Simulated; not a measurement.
Bond-angle distributions (per cent of the angles at each element, bins of 10°) of a relaxed model of amorphous zirconia (Zr20O40) at 5.67 g/cm³. Computed with PBE, scalar-relativistic without spin-orbit coupling (plane waves to 420 eV, PAW).

The cell was made by melting and quenching with the CHGNet potential and then relaxed with DFT. O atoms were pushed apart under 1.9 Å during the dynamics, to hinder bonds among them. The hot cell started wider than the set density and was brought back towards it in steps. It is the lowest in DFT energy of 2 quenches. It is a model cell: composition and starting density were chosen by hand, and all elements were melted together. No dispersion term was used. Its density started from a set value of 5.69 and ended at 5.67 g/cm³. The quench (nominally 240 K/ps over its main leg) was far faster than any real one, so the model tends to hold more defects than a real film. A cell of this size samples the disorder only roughly. Volume and shape were free in the relaxation. On a 2×2×2 Γ-centred mesh force components of up to 0.12 eV/Å stay, since the relaxation ran on the zone centre alone.

Bonds are counted up to Zr-Zr 3.41 Å, Zr-O 2.70 Å, O-O 1.58 Å. Two cations that share two anions don't count as bonded, nor two that share one unless they lie closer than Zr-Zr 3.32 Å.

```csv
angle (°),at Zr,at O
50-60,0,0
60-70,9,0
70-80,29,0
80-90,11,3
90-100,7,20
100-110,7,39
110-120,6,17
120-130,10,5
130-140,8,11
140-150,7,3
150-160,4,2
160-170,2,0
170-180,0,0
```

They go with these counts of neighbours within the cut-offs, cation contacts included: Zr mean 6.9, most often 7; O mean 3.5, most often 3.
